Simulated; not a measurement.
**YN (model structure, started from the alpha GeTe type, Fm-3m, No. 225, 2 atoms in the cell): lattice constant a by level of theory**

No measured value is used here.

| level (code) | value (Å) |
|---|---|
| PBE | 4.906 |
| PBEsol | 4.856 |
| PBE-D3(BJ) | [?] |
| r²SCAN | 4.896 |

**Question.** Some entries are withheld; supply them.

**Answer.** 
- PBE-D3(BJ), value (Å): 4.869

The program's density-functional and Hartree–Fock values are scalar-relativistic unless marked +SOC, with PAW data made under PBE.

A model structure was made by putting elements into a prototype or built by hand; here it ended with the formula and space group of a phase in our tables.
